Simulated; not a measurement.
**CaS under a change: uniaxial strain ε_zz = +0.50 %**

Take CaS in the rock salt structure (space group Fm-3m, No. 225; a = 5.6332 Å) as the base. Axes: x, y, z lie along the cube axes.

The change: the cell is stretched by 0.50 % along z with no lateral relaxation; the atoms relax in the strained cell.

Method: PBEsol, no spin-orbit coupling. Settings: 10×10×10 k-points, 0.05 eV Fermi–Dirac smearing.

| quantity | base | changed | shift |
|---|---|---|---|
| volume per atom | 22.34 Å³ | 22.46 Å³ | +0.112 Å³ |
| space group | Fm-3m (No. 225) | I4/mmm (No. 139) | – |
| shortest interatomic distance | 2.817 Å | 2.817 Å | 0.000 Å |
| energy relative to the base (free energy F) | 0 meV/atom | +0.2 meV/atom | +0.2 meV/atom |
| pressure (mean of the normal stresses, compression positive) | 0.00 GPa | -0.30 GPa | -0.30 GPa |
| band gap | 2.16 eV | 2.17 eV | +0.01 eV |
| gap character | – | indirect, Γ → X | – |
| smallest direct gap | 3.00 eV | 3.00 eV | 0.00 eV |
| electron mass | 1.4 mₑ along k, 0.29 mₑ across (at X) | 1.4 mₑ along k, 0.29 mₑ across (at X) | – |
| valley order (the lowest conduction-band minima on the path, energy above the VBM, named in the base's zone) | X along ⟨100⟩ 2.16 eV | X along [100] 2.17 eV; X along [001] 2.17 eV | – |
| stress (xx, yy, zz, yz, xz, xy; compression positive) | – | (-0.12, -0.12, -0.68, 0.00, 0.00, 0.00) GPa | – |

Final structure:

```xyz
2
Lattice="0.0000 2.8166 2.8307 2.8166 0.0000 2.8307 2.8166 2.8166 0.0000" Properties=species:S:1:pos:R:3 pbc="T T T"
Ca     0.0000     0.0000     0.0000
S      2.8166     2.8166     2.8307
```

Cost of the whole job for the changed cell (relaxation, final SCF and bands): about 15 core-seconds (a rough figure).

Masses are band curvatures over ±0.01 Å⁻¹ around the edge. Along k means along the line from Γ to the band edge. No phonon test of stability was made. k-point labels follow each cell's own Brillouin zone.
